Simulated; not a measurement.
## Convergence study of the k-point mesh for TiB₂Mo (Amm2, 4 atoms in the cell)

```yaml
crystal:
  lattice:
    - [3.06714, 0.00000, 0.00000]
    - [0.00000, 1.58076, 4.20052]
    - [0.00000, -1.58076, 4.20052]
  atoms:
    - { symbol: Ti, position: [0.00000, 0.15325, 0.15325] }
    - { symbol: B, position: [0.50000, 0.55875, 0.55875] }
    - { symbol: B, position: [0.00000, 0.43994, 0.43994] }
    - { symbol: Mo, position: [0.50000, 0.85402, 0.85402] }
```

Method: PBEsol, default PAW files made with PBE (plane waves).

Base settings: basis.ecutwfc = 420 eV; kpoints.mp_grid.grid = 11 11 11; hamiltonian.xc = pbesol; hamiltonian.pseudopotentials = {kind: paw} (the program's default PAW files); scf.occupations.method = gaussian; scf.occupations.width = 0.1 eV.

Only quantities that move along the ladder and can be compared are tabulated.

The count of work is k-points × plane waves × bands × iterations; it is no time. Core times come from one kind of shared machine, to one figure; runs under 30 s give none.

The starting cell comes from a database of computed structures (which also holds hypothetical and non-ambient phases and stackings), without a prior relaxation at this level. Its lattice was rescaled by up to half a per cent. One atom was moved a little off its site on purpose. Spin polarisation is off. The program's pressure includes its estimate of the finite-basis (Pulay) stress.

Steps (kpoints.mp_grid.grid): 2 2 2; 3 3 3; 4 4 4; 5 5 5; 6 6 6; 8 8 8; 9 10 10; 11 11 11; 11 12 12; 14 14 14; 17 18 18; 21 22 22; 23 24 24; 28 29 29.

### Question
What is the coarsest kpoints.mp_grid.grid that holds the free energy within 5 meV/atom of the last step, with all finer ones?

### Answer
4 4 4, at 0.0062 of the last step's count of work; the step before is off by 26 meV/atom.

### Question
What is the coarsest kpoints.mp_grid.grid that holds the forces within 0.01 eV/Å of the last step, with all finer ones?

### Answer
14 14 14, at 0.14 of the last step's count of work; the step before is off by 0.016 eV/Å.

### Question
What is the coarsest kpoints.mp_grid.grid that holds the pressure within 0.05 GPa of the last step, with all finer ones?

### Answer
5 5 5, at 0.0080 of the last step's count of work; the step before is off by 0.10 GPa.

| kpoints.mp_grid.grid | free energy less the last step's (meV/atom) | pressure (GPa) | largest difference of a force vector from the last step's (eV/Å) | count of work / last | core time / last (rough) |
|---|---|---|---|---|---|
| 2 2 2 | 204.93 | 1.26 | 1.785 | 0.0021 | – |
| 3 3 3 | 25.57 | -2.31 | 0.341 | 0.0024 | – |
| 4 4 4 | -1.99 | -2.61 | 0.259 | 0.0062 | – |
| 5 5 5 | -2.37 | -2.55 | 0.057 | 0.0080 | – |
| 6 6 6 | -0.44 | -2.48 | 0.011 | 0.015 | – |
| 8 8 8 | -0.49 | -2.55 | 0.053 | 0.031 | – |
| 9 10 10 | -0.67 | -2.52 | 0.014 | 0.046 | – |
| 11 11 11 | 0.12 | -2.50 | 0.012 | 0.064 | – |
| 11 12 12 | -0.09 | -2.51 | 0.016 | 0.076 | – |
| 14 14 14 | 0.16 | -2.51 | 0.009 | 0.14 | – |
| 17 18 18 | -0.06 | -2.52 | 0.002 | 0.24 | 0.2 |
| 21 22 22 | -0.01 | -2.51 | 0.002 | 0.43 | 0.4 |
| 23 24 24 | -0.01 | -2.51 | 0.002 | 0.56 | 0.6 |
| 28 29 29 | 0.00 | -2.51 | 0.000 | 1.0 | 1 |

Keys are those of the program.
